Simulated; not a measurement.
## A computed series for CsPbBr3: response to strain

Take CsPbBr₃ in the cubic perovskite structure (space group Pm-3m, No. 221; a = 5.872 Å) as the base. Axes: x, y, z lie along the cube axes.

Strains are applied to the cell and any free atomic positions relax; under biaxial strain the out-of-plane vector relaxes too.

Level of theory: PBEsol/PAW, no SOC.

Notes on the quantities. pressure: mean of the normal stresses, compression positive.

```tsv
variant	out-of-plane strain	pressure	hole mass
base	–	0.00 GPa	0.13 mₑ (at R)
biaxial strain −3.00 %, plane normal [001], relaxed out of plane	+0.78 %	1.39 GPa	0.12 mₑ out of plane, 0.098 mₑ in plane (at R)
biaxial strain −2.40 %, plane normal [001], relaxed out of plane	+0.62 %	1.07 GPa	0.13 mₑ out of plane, 0.10 mₑ in plane (at R)
biaxial strain −1.80 %, plane normal [001], relaxed out of plane	+0.46 %	0.77 GPa	0.13 mₑ out of plane, 0.11 mₑ in plane (at R)
biaxial strain −1.20 %, plane normal [001], relaxed out of plane	+0.30 %	0.49 GPa	0.13 mₑ out of plane, 0.12 mₑ in plane (at R)
biaxial strain −0.60 %, plane normal [001], relaxed out of plane	+0.15 %	0.24 GPa	0.13 mₑ out of plane, 0.13 mₑ in plane (at R)
```

With Pb present, leaving out spin-orbit coupling can change the band edges. The levels and masses belong to the bands next to the band gap. Masses are band curvatures over ±0.01 Å⁻¹ around the edge. No phonon test of stability was made. Many cubic perovskites are stable only at high temperature; tilts and polar distortions were not tested. This is not the structure that CsPbBr3 has at room temperature and ambient pressure.
